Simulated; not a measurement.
Start of a relaxation of (CdSe)15/(CdTe)5 zinc blende (001) superlattice on CdTe (CdSe held in this type, which need not be the stable form):

```xyz
40
Lattice="4.6798 0.0000 0.0000 0.0000 4.6798 0.0000 0.0000 0.0000 60.9383" Properties=species:S:1:pos:R:3 pbc="T T T"
Cd     0.0000     0.0000     0.0000
Se     2.3399     0.0000     1.4799
Cd     2.3399     2.3399     2.9598
Se     0.0000     2.3399     4.4398
Cd     0.0000     0.0000     5.9197
Se     2.3399     0.0000     7.3996
Cd     2.3399     2.3399     8.8795
Se     0.0000     2.3399    10.3594
Cd     0.0000     0.0000    11.8394
Se     2.3399     0.0000    13.3193
Cd     2.3399     2.3399    14.7992
Se     0.0000     2.3399    16.2791
Cd     0.0000     0.0000    17.7591
Se     2.3399     0.0000    19.2390
Cd     2.3399     2.3399    20.7189
Se     0.0000     2.3399    22.1988
Cd     0.0000     0.0000    23.6787
Se     2.3399     0.0000    25.1587
Cd     2.3399     2.3399    26.6386
Se     0.0000     2.3399    28.1185
Cd     0.0000     0.0000    29.5984
Se     2.3399     0.0000    31.0783
Cd     2.3399     2.3399    32.5583
Se     0.0000     2.3399    34.0382
Cd     0.0000     0.0000    35.5181
Se     2.3399     0.0000    36.9980
Cd     2.3399     2.3399    38.4779
Se     0.0000     2.3399    39.9579
Cd     0.0000     0.0000    41.4378
Se     2.3399     0.0000    42.9177
Cd     2.3399     2.3399    44.3976
Te     0.0000     2.3399    46.0517
Cd     0.0000     0.0000    47.7058
Te     2.3399     0.0000    49.3598
Cd     2.3399     2.3399    51.0139
Te     0.0000     2.3399    52.6680
Cd     0.0000     0.0000    54.3221
Te     2.3399     0.0000    55.9761
Cd     2.3399     2.3399    57.6302
Te     0.0000     2.3399    59.2843
```

Level of theory: PBE (plane waves to 420 eV, PAW). Scalar-relativistic, without spin–orbit coupling. Its k-point mesh 5×5×1, Fermi–Dirac width 0.01 eV.

Held fixed: cell quantities a, b, angles; free forces relaxed under 0.02 eV/Å.

What does it relax into, and how much energy is released?

The energy falls by 0.365 eV, and the end has space group P-4m2, which the start had and the run cannot lower.

```xyz
40
Lattice="4.6798 0.0000 0.0000 0.0000 4.6798 0.0000 0.0000 0.0000 58.3681" Properties=species:S:1:pos:R:3 pbc="T T T"
Cd     0.0000     0.0000     0.3339
Se     2.3399     0.0000     1.7448
Cd     2.3399     2.3399     3.1446
Se     0.0000     2.3399     4.5327
Cd     0.0000     0.0000     5.9261
Se     2.3399     0.0000     7.3164
Cd     2.3399     2.3399     8.7095
Se     0.0000     2.3399    10.1003
Cd     0.0000     0.0000    11.4937
Se     2.3399     0.0000    12.8860
Cd     2.3399     2.3399    14.2807
Se     0.0000     2.3399    15.6750
Cd     0.0000     0.0000    17.0713
Se     2.3399     0.0000    18.4676
Cd     2.3399     2.3399    19.8651
Se     0.0000     2.3399    21.2625
Cd     0.0000     0.0000    22.6600
Se     2.3399     0.0000    24.0574
Cd     2.3399     2.3399    25.4537
Se     0.0000     2.3399    26.8500
Cd     0.0000     0.0000    28.2444
Se     2.3399     0.0000    29.6391
Cd     2.3399     2.3399    31.0314
Se     0.0000     2.3399    32.4248
Cd     0.0000     0.0000    33.8156
Se     2.3399     0.0000    35.2087
Cd     2.3399     2.3399    36.5989
Se     0.0000     2.3399    37.9923
Cd     0.0000     0.0000    39.3805
Se     2.3399     0.0000    40.7802
Cd     2.3399     2.3399    42.1912
Te     0.0000     2.3399    43.8378
Cd     0.0000     0.0000    45.4870
Te     2.3399     0.0000    47.1434
Cd     2.3399     2.3399    48.7948
Te     0.0000     2.3399    50.4466
Cd     0.0000     0.0000    52.0984
Te     2.3399     0.0000    53.7498
Cd     2.3399     2.3399    55.4062
Te     0.0000     2.3399    57.0554
```
